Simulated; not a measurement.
# Carrier doping in SrO

Take SrO in the rock salt structure (space group Fm-3m, No. 225) as the base.

```xyz
2
Lattice="0.0000 2.5612 2.5612 2.5612 0.0000 2.5612 2.5612 2.5612 0.0000" Properties=species:S:1:pos:R:3 pbc="T T T"
Sr     2.5612     2.5612     2.5612
O      0.0000     0.0000     0.0000
```

Carriers are added at fixed cell with a uniform background; the Fermi–Dirac width is that of 300 K.

Method: PBEsol (plane waves to 420 eV, PAW, no spin-orbit coupling), without spin polarisation. Holes in the O 2p bands can favour ferromagnetism at high density, which was not tried here, so the hole rows describe the non-magnetic state.

Notes on the quantities. Fermi level from band edge: Fermi level relative to the doped band's edge (positive inside the band; to 0.05 eV).

```tsv
change	Fermi level from band edge	gap between the host's bands
undoped	–	3.20 eV
electrons 7.0×10^20 cm⁻³	+0.25 eV	3.19 eV
electrons 2.0×10^21 cm⁻³	+0.45 eV	3.18 eV
electrons 3.0×10^21 cm⁻³	+0.60 eV	3.18 eV
electrons 5.0×10^21 cm⁻³	+0.85 eV	3.17 eV
holes 7.0×10^20 cm⁻³	+0.05 eV	3.24 eV
holes 2.0×10^21 cm⁻³	+0.10 eV	3.33 eV
holes 3.0×10^21 cm⁻³	+0.10 eV	3.40 eV
holes 5.0×10^21 cm⁻³	+0.10 eV	3.54 eV
```

Charged cell with a jellium background: band edges are those of the host's band count, energies are not comparable with the neutral cell, and many-body gap narrowing is missing. Whether these cells are dynamically stable was not tested.

The program is a quantum-chemistry and plane-wave code.
